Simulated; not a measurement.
A periodic model of amorphous Si39O78 on silicon (001): Atoms 1 to 72 are the crystal's; the lateral cell is the crystal's, and c was relaxed.

```
O26Si37
1.0
   11.60360     0.00000     0.00000
    0.00000    11.60360     0.00000
    0.00000     0.00000    24.41220
Si O
111 78
Direct
  0.15430   0.17772   0.01308
  0.17870   0.50114   0.01875
  0.15501   0.83287   0.02120
  0.55312   0.14739   0.00263
  0.45153   0.48464   0.01329
  0.52021   0.81815   0.01247
  0.77714   0.14324   0.01653
  0.83889   0.47123   0.01297
  0.79126   0.80708   0.01881
  0.16906   0.00641   0.06792
  0.15750   0.33483   0.07244
  0.15995   0.66286   0.07418
  0.50566   0.99195   0.06416
  0.50004   0.31251   0.06159
  0.48722   0.65124   0.06749
  0.82724   0.98034   0.06856
  0.82912   0.30803   0.06910
  0.81994   0.63844   0.07072
  0.99871   0.99012   0.12177
  0.99197   0.32284   0.12625
  0.98938   0.65052   0.12548
  0.33704   0.99767   0.12102
  0.33331   0.32426   0.12088
  0.32706   0.65744   0.12669
  0.66333   0.98333   0.12495
  0.66116   0.32541   0.12277
  0.65401   0.64697   0.12531
  0.99386   0.15558   0.17923
  0.99340   0.48639   0.18287
  0.99809   0.82201   0.17699
  0.32816   0.16284   0.17758
  0.33232   0.48752   0.18080
  0.32957   0.82753   0.17623
  0.66076   0.15518   0.17723
  0.66070   0.48621   0.18323
  0.66418   0.81696   0.17896
  0.16087   0.16145   0.23346
  0.16371   0.48555   0.23646
  0.16522   0.82265   0.23253
  0.49399   0.16174   0.23198
  0.49637   0.48751   0.23967
  0.49481   0.81751   0.23049
  0.82643   0.15770   0.23405
  0.82860   0.49423   0.23908
  0.83384   0.82490   0.23299
  0.16596   0.99349   0.28513
  0.15519   0.32161   0.29552
  0.16895   0.65518   0.28939
  0.48751   0.98740   0.27938
  0.49443   0.31832   0.29460
  0.50326   0.65941   0.29249
  0.83682   0.99047   0.28870
  0.81909   0.32279   0.29177
  0.83926   0.66570   0.29320
  0.01056   0.99244   0.34560
  0.97850   0.32057   0.34898
  0.00973   0.67908   0.34915
  0.33084   0.98272   0.33986
  0.32642   0.30936   0.34948
  0.33369   0.65219   0.34600
  0.65317   0.98784   0.32897
  0.65945   0.31336   0.35401
  0.67320   0.66171   0.34632
  0.99487   0.15587   0.40264
  0.98657   0.54894   0.42052
  0.08161   0.83828   0.39990
  0.36313   0.13644   0.40085
  0.34984   0.48109   0.39822
  0.29041   0.82192   0.39468
  0.63691   0.12754   0.39671
  0.60940   0.42923   0.43294
  0.68243   0.83933   0.39187
  0.68578   0.85336   0.51161
  0.61799   0.55298   0.66910
  0.44360   0.46688   0.78334
  0.95132   0.46944   0.76337
  0.95457   0.90405   0.87799
  0.85199   0.10488   0.72493
  0.96014   0.35233   0.86838
  0.17810   0.14625   0.49432
  0.19870   0.58208   0.62746
  0.19952   0.82898   0.82121
  0.97230   0.28226   0.66043
  0.56462   0.21480   0.88432
  0.63515   0.46243   0.92052
  0.78458   0.02379   0.44656
  0.60281   0.66540   0.83888
  0.04901   0.23578   0.77458
  0.01037   0.52203   0.96409
  0.19112   0.16233   0.68460
  0.79355   0.88838   0.77085
  0.21387   0.91954   0.70412
  0.51977   0.01559   0.56698
  0.42330   0.05601   0.68216
  0.77773   0.59572   0.50194
  0.33051   0.86091   0.52163
  0.20108   0.57746   0.76180
  0.07143   0.74432   0.63044
  0.35219   0.62753   0.56725
  0.23196   0.49654   0.47565
  0.61793   0.07847   0.77162
  0.93347   0.78428   0.95343
  0.33609   0.87072   0.92743
  0.43822   0.38782   0.58399
  0.91562   0.14648   0.94369
  0.58878   0.27561   0.53973
  0.83905   0.67528   0.69682
  0.24316   0.37437   0.55284
  0.78055   0.40785   0.59586
  0.12881   0.88887   0.52387
  0.38177   0.13917   0.94852
  0.98200   0.65331   0.94004
  0.89147   0.60257   0.46358
  0.88639   0.25478   0.89970
  0.28158   0.61181   0.50887
  0.48310   0.48761   0.42326
  0.15143   0.80867   0.67763
  0.66597   0.57200   0.88074
  0.94763   0.14138   0.77224
  0.72004   0.29935   0.56486
  0.74058   0.72513   0.52355
  0.32869   0.16278   0.67152
  0.67927   0.53056   0.46634
  0.08141   0.87042   0.85145
  0.56725   0.13561   0.53939
  0.62021   0.14751   0.93682
  0.39319   0.98128   0.54271
  0.88776   0.41901   0.81774
  0.31337   0.49152   0.99486
  0.45813   0.81934   0.95043
  0.80703   0.75709   0.74868
  0.87507   0.54813   0.72364
  0.72207   0.14780   0.73889
  0.94775   0.42480   0.39436
  0.12309   0.03198   0.52398
  0.65740   0.80854   0.99510
  0.69348   0.44003   0.64636
  0.30714   0.82993   0.86423
  0.16739   0.45260   0.60002
  0.71920   0.65565   0.66375
  0.30259   0.49690   0.78606
  0.21552   0.57159   0.69497
  0.19603   0.70307   0.79092
  0.26459   0.20151   0.97207
  0.14162   0.03173   0.68128
  0.49707   0.08025   0.73745
  0.35326   0.83801   0.45620
  0.61444   0.34764   0.88220
  0.85739   0.96574   0.72245
  0.80962   0.90283   0.40909
  0.94484   0.03526   0.90302
  0.94256   0.72196   0.65778
  0.19657   0.24158   0.54337
  0.33631   0.01014   0.92836
  0.02003   0.44534   0.90710
  0.74131   0.44832   0.96341
  0.89279   0.16889   0.66862
  0.29796   0.12268   0.46125
  0.02369   0.84725   0.99694
  0.34830   0.93637   0.68494
  0.90967   0.37161   0.62049
  0.85875   0.89649   0.82885
  0.60089   0.90091   0.56005
  0.59986   0.14577   0.82845
  0.51310   0.04679   0.63211
  0.98631   0.34141   0.72741
  0.09910   0.52599   0.45912
  0.49820   0.58693   0.81038
  0.59297   0.32082   0.47650
  0.07508   0.52158   0.77712
  0.77798   0.96194   0.50758
  0.06673   0.29069   0.83359
  0.50052   0.12559   0.41803
  0.09322   0.19858   0.44746
  0.61508   0.84345   0.45295
  0.66360   0.94391   0.77761
  0.42359   0.21165   0.89226
  0.17212   0.20743   0.74801
  0.51723   0.49282   0.95330
  0.39173   0.76238   0.56224
  0.23794   0.81532   0.96706
  0.89036   0.11535   0.44480
  0.06133   0.83046   0.57704
  0.80458   0.51823   0.55684
  0.03844   0.17854   0.97391
  0.21604   0.91987   0.77049
  0.10476   0.24505   0.64801
  0.06146   0.84267   0.46855
  0.46065   0.53301   0.57143
```

All values below come from PBE, scalar-relativistic without spin-orbit coupling (plane waves to 420 eV, PAW).

The film was packed at random, melted and quenched by ab initio MD while the crystal's atoms were held, annealed with the faces free, and all was then relaxed with DFT. The hot cell started wider than the set density and was brought back towards it in steps. It is a model cell: composition and starting density were chosen by hand. No dispersion term was used.

Bonds are counted up to Si-Si 2.60 Å, Si-O 1.94 Å, O-O 1.58 Å. Two cations that share two anions don't count as bonded, nor two that share one unless they lie closer than Si-Si 2.38 Å.

### Question
Which bonds join crystal and film, and how many per nm² of interface (two interfaces a cell)?

### Answer
Si-O: 29 (10.8 per nm²), Si-Si: 7 (2.6 per nm²).

### Question
Give the coordination and bond lengths of the film's atoms.

### Answer

The mean coordination of Si by anions comes out as 3.28 (1 with 1, 8 with 2, 9 with 3, 21 with 4); 21 close contacts or bonds to cations besides. The mean coordination of O is 2.01 (77 with 2, 1 with 3) and the mean Si-O bond comes out as 1.646 Å (spread 0.033 Å). The mean Si-Si bond is 2.376 Å (spread 0.033 Å), the bond angle at Si comes out as mean 109.2°, spread 6.1° and the bond angle at O is mean 141.1°, spread 15.0°.

### Question
How many Si atoms have 0, 1, 2, 3 and 4 or more oxygen neighbours?

### Answer
0: 54, 1: 10, 2: 15, 3: 11, 4: 21.
